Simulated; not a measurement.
The reference is KBr in the rock salt structure (space group Fm-3m, No. 225; a = 6.705 Å). Axes: x, y, z lie along the cube axes.

Calculations: PBE, scalar-relativistic without spin-orbit coupling.

Before the change:

```
Property                             Value
---------------------  -------------------
Band gap                           4.31 eV
Valence-band top at Γ  0.00, 0.00, 0.00 eV
```

Perturbation: tensor shear ε_xy = +0.57 % (engineering shear γ = 0.0114), atoms relaxed at fixed cell.

### Question
Estimate the effect on the stress.

### Answer
The stress (xx, yy, zz, yz, xz, xy; compression positive) comes out as (0.00, 0.00, 0.00, 0.00, 0.00, -0.06) GPa.

### Question
What happens to the band gap?

### Answer
The band gap drops by 0.01 eV to 4.30 eV.

### Question
Estimate the effect on the valence-band top at Γ.

### Answer
The valence-band top at Γ (three highest levels, from the VBM) changes from 0.00, 0.00, 0.00 eV to 0.00, -0.01, -0.02 eV.

### Question
What happens to the energy relative to the base?

### Answer
The energy is nearly the same.

The cells carry an imposed strain or load. Stability against distortions was not tested.
